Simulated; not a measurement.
# Unnamed-code run on TaGaNi₆ (P4/mmm, 8 atoms in the cell): self-consistent single point

Method of the run: PBEsol, PAW files made with PBE (plane waves; the unnamed code).

The input file:

Unnamed-code input:
```yaml
crystal:
  lattice:
    - [3.65600200, 0.00000000, 0.00000000]
    - [0.00000000, 3.65600200, 0.00000000]
    - [0.00000000, 0.00000000, 7.24996600]
  atoms:
    - { symbol: Ta, position: [0.00000000, 0.00000000, 0.50000000] }
    - { symbol: Ga, position: [0.00000000, 0.00000000, 0.00000000] }
    - { symbol: Ni, position: [0.50000000, 0.50000000, 0.00000000] }
    - { symbol: Ni, position: [0.50000000, 0.50000000, 0.50000000] }
    - { symbol: Ni, position: [0.50000000, 0.00000000, 0.24671000] }
    - { symbol: Ni, position: [0.50000000, 0.00000000, 0.75329000] }
    - { symbol: Ni, position: [0.00000000, 0.50000000, 0.24671000] }
    - { symbol: Ni, position: [0.00000000, 0.50000000, 0.75329000] }
basis:
  ecutwfc: 420.0
kpoints:
  mp_grid: { grid: [6, 6, 3] }
hamiltonian:
  xc: pbesol
  pseudopotentials: { paw: { folder: ./paw }, kind: paw }
scf:
  occupations: { method: gaussian, width: 0.136 }
output:
  forces: true
  eigenvalues: true
  stress: true
```

The program printed (abridged):

```
Pseudopotentials: kind: paw
Pseudopotential: Ta, paw, valence charge 13
Pseudopotential: Ga, paw, valence charge 13
Pseudopotential: Ni, paw, valence charge 18
Crystal: 8 atoms, lattice volume = 96.906 Å³
Basis set: ecut = 420 eV, 1873 PW (Γ), exchange–correlation on 50×50×100 points (8 copies of the dense FFT grid, shifted against one another)
Bands: 81, of which v1, the nominal top of the filled ones, is band 67 counted from 1 (66 counted from 0)
Symmetry: 16 space group operations
Space group: P4/mmm (ITA 123), of the structure as read, at distance tolerance 4.6e-5 Å
k-points: 20 of 108
PAW frozen core: Ta, regenerated for the run's functional, and the local potential with it
PAW frozen core: Ga, regenerated for the run's functional, and the local potential with it
PAW frozen core: Ni, regenerated for the run's functional, and the local potential with it
Initial density: superposition of atomic densities (chi_scale 0.1, normalization cell, long waves kept (reshape's long-wave potential 0.09 eV rms))
Initial wavefunctions: pseudopotential atomic-orbital guess
Eigensolver: davidson
Functional: x = pbesol(κ = 0.804, μ = 0.12345679012345678), c = pbesol(β = 0.046)
SCF iter   1: F=—  HF=-48384.808599 eV  |F-HF|=—  |Δ(HF+E_count)|=         —  Δρ=5.08e-2  dr2=7.21e0  ethr=3.10e-3  ⟨swp⟩=5.0  Hψ=4911  notcnv=0  defer=20
all-band conjugate gradients solve this SCF's bands
preconditioner: auto → Kerker (q_TF=auto, 2.880 Å⁻¹)
SCF iter   2: F=—  HF=-48384.085389 eV  |F-HF|=—  |Δ(HF+E_count)|=   7.23e-1  Δρ=3.36e-2  dr2=3.47e0  ethr=3.10e-3  ⟨swp⟩=2.0  Hψ=2835  notcnv=0  defer=104
SCF iter   3: F=—  HF=-48383.663946 eV  |F-HF|=—  |Δ(HF+E_count)|=   4.21e-1  Δρ=1.66e-2  dr2=6.07e-1  ethr=2.59e-3  ⟨swp⟩=2.0  Hψ=2470  notcnv=0  defer=104
SCF iter   4: F=—  HF=-48383.476603 eV  |F-HF|=—  |Δ(HF+E_count)|=   1.87e-1  Δρ=4.99e-3  dr2=3.64e-2  ethr=4.53e-4  ⟨swp⟩=2.1  Hψ=2777  notcnv=0  defer=111
SCF iter   5: F=—  HF=-48383.471887 eV  |F-HF|=—  |Δ(HF+E_count)|=   4.72e-3  Δρ=2.31e-3  dr2=7.67e-3  ethr=2.71e-5  ⟨swp⟩=2.0  Hψ=2925  notcnv=0  defer=111
SCF iter   6: F=—  HF=-48383.470752 eV  |F-HF|=—  |Δ(HF+E_count)|=   1.14e-3  Δρ=1.15e-3  dr2=1.41e-3  ethr=5.72e-6  ⟨swp⟩=2.0  Hψ=2120  notcnv=0  defer=111
SCF iter   7: F=—  HF=-48383.470677 eV  |F-HF|=—  |Δ(HF+E_count)|=   7.43e-5  Δρ=3.70e-4  dr2=1.28e-4  ethr=1.05e-6  ⟨swp⟩=2.5  Hψ=2115  notcnv=0  defer=111
SCF iter   8: F=—  HF=-48383.470648 eV  |F-HF|=—  |Δ(HF+E_count)|=   2.90e-5  Δρ=1.62e-4  dr2=1.95e-5  ethr=9.57e-8  ⟨swp⟩=2.0  Hψ=2301  notcnv=0  defer=111
SCF iter   9: F=—  HF=-48383.470643 eV  |F-HF|=—  |Δ(HF+E_count)|=   5.79e-6  Δρ=6.07e-5  dr2=3.45e-6  ethr=1.46e-8  ⟨swp⟩=2.1  Hψ=2380  notcnv=0  defer=111
SCF iter  10: F=—  HF=-48383.470642 eV  |F-HF|=—  |Δ(HF+E_count)|=   6.77e-7  Δρ=1.12e-5  dr2=1.26e-7  ethr=2.57e-9  ⟨swp⟩=2.0  Hψ=2199  notcnv=0  defer=111
SCF iter  11: F=-48383.470642 eV  HF=-48383.470642 eV  |F-HF|=7.79e-8  |Δ(HF+E_count)|=   3.52e-8  Δρ=9.40e-6  dr2=7.97e-8  ethr=7.46e-11  ⟨swp⟩=10.6  Hψ=7405  notcnv=0
SCF 1 converged in 11 iterations: F = -48383.470642 eV  dr2 = 7.97e-8
SCF converged after 11 iterations
Free energy (F): -48383.470642 eV
Harris-Foulkes:  -48383.470642 eV  (|F-HF|=7.79e-8)
Internal energy: -48383.455333 eV  (E = F + TS)
E sigma→0 (E₀):  -48383.462988 eV
Entropy (-TS):   -0.015308 eV (-1.914 meV/atom)
Fermi energy:    17.509045 eV
--- Per-component energies (eV) ---
  E_band       = -1834.654624
  E_kinetic    = 2547.985568
  E_local      = -19134.262190  (includes V_loc(G=0)·N_el)
  E_nonlocal   = -793.419827
  E_hartree    = 10401.965500
  E_xc         = -1055.715620
  E_vxc        = -1163.215050  (∫ρ·V_xc dr)
  E_paw        = -19866.363546  (= ΣΔE_a)
  E_vpaw       = -4095.686047  (= ΣTr[D̂ρ^β])
  E_aug_tail   = 0.004873  (compensation charges beyond the density's cutoff)
  E_ewald      = -20485.910519
  E_core_change = 2.260427  (= ΣΔE_core)
  E_smearing   = -0.015308  (= −TS)
  E_closure    = 0.000000  (closes the sum)
  Σ components = -48383.470642   (vs F -48383.470642, Δ=0.00e0)
--- Forces (eV/Å), atoms counted from 1 ---
  atom   1  Ta     0.00000000     0.00000000     0.00000000
  atom   2  Ga     0.00000000     0.00000000     0.00000000
  atom   3  Ni     0.00000000     0.00000000     0.00000000
  atom   4  Ni     0.00000000     0.00000000     0.00000000
  atom   5  Ni     0.00000000     0.00000000     0.16538384
  atom   6  Ni     0.00000000     0.00000000    -0.16538384
  atom   7  Ni     0.00000000     0.00000000     0.16538384
  atom   8  Ni     0.00000000     0.00000000    -0.16538384
  max |Σ_I F_I| component: 2.78e-17 eV/Å
--- Stress (GPa, compression-positive) ---
      -11.412016       0.000000       0.000000
        0.000000     -11.412016       0.000000
        0.000000       0.000000     -12.252724
  P = ⅓ Tr σ = -11.6923 GPa (-116.923 kbar)
  The stress holds the Pulay correction. Without it, at fixed plane waves, as pw.x and ABINIT print it: P = -11.7562 GPa
--- Band table (eV; the first three rows and the last of 20) ---
  k-point 0: bands = ["-85.5558", "-85.3695", "-85.3694", "-85.3555", "-85.3555", "-85.1102", "-50.7200", "-46.1811", "-46.1811", "-45.9920", "-45.9762", "-45.9762", "-45.9761", "-45.9761", "-45.9665", "-45.9534", "-45.9522", "-45.9148", "-45.7965", [...]
  k-point 1: bands = ["-85.5558", "-85.3697", "-85.3692", "-85.3555", "-85.3555", "-85.1102", "-50.7200", "-46.1811", "-46.1811", "-45.9905", "-45.9765", "-45.9765", "-45.9758", "-45.9758", "-45.9688", "-45.9531", "-45.9525", "-45.9140", "-45.7975", [...]
  k-point 2: bands = ["-85.5557", "-85.3685", "-85.3685", "-85.3565", "-85.3564", "-85.1103", "-50.7198", "-46.1814", "-46.1810", "-45.9892", "-45.9748", "-45.9748", "-45.9745", "-45.9744", "-45.9656", "-45.9544", "-45.9532", "-45.9176", "-45.7983", [...]
  k-point 19: bands = ["-85.5555", "-85.3624", "-85.3624", "-85.3624", "-85.3624", "-85.1104", "-50.7168", "-46.1843", "-46.1843", "-46.0131", "-46.0112", "-45.9638", "-45.9638", "-45.9566", "-45.9566", "-45.9510", "-45.9274", "-45.9273", [...]
```

The run converged in 11 iterations.

The starting cell comes from a database of computed structures (which also holds hypothetical and non-ambient phases and stackings), without a prior relaxation at this level. Its lattice was rescaled by a random factor within 2.5 % of one. Spin-orbit coupling is off. Spin polarisation is off. With a pressure of about -12 GPa the cell is away from its equilibrium volume at this level. The unnamed code's pressure includes its estimate of the finite-basis (Pulay) stress.
